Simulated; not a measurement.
Consider InAs in the zinc blende structure (space group F-43m, No. 216; a = 6.1863 Å). Axes: x, y, z lie along the cube axes.

The values are results of PBE, PAW, 420 eV (scalar-relativistic without spin-orbit coupling), not measurements.

Strains are applied to the cell and any free atomic positions relax; under biaxial strain the out-of-plane vector relaxes too.

One change was made to it. Results:

```tsv
quantity	base	after
energy relative to the base (free energy F)	0 meV/atom	+21 meV/atom
pressure (mean of the normal stresses, compression positive)	0.0 GPa	3.1 GPa
```

Question: What was done to the base?
(A) isotropic strain +3.93 %
(B) strain tensor (xx, yy, zz, yz, xz, xy) = (−1.85, −2.70, +0.20, −0.47, +1.34, −0.47) %
(C) uniaxial strain ε_zz = −5.58 %
(D) biaxial strain −0.73 %, plane normal [001], relaxed out of plane

Answer: C, uniaxial strain ε_zz = −5.58 %. For comparison, the energy relative to the base in the other runs: strain tensor (xx, yy, zz, yz, xz, xy) = (−1.85, −2.70, +0.20, −0.47, +1.34, −0.47) % gives +13 meV/atom; isotropic strain +3.93 % gives +54 meV/atom; biaxial strain −0.73 %, plane normal [001], relaxed out of plane gives +0.7 meV/atom.

The mesh was chosen for an insulator and is coarse for the gapless case. Stability against distortions was not tested. The final runs are not spin-polarised.
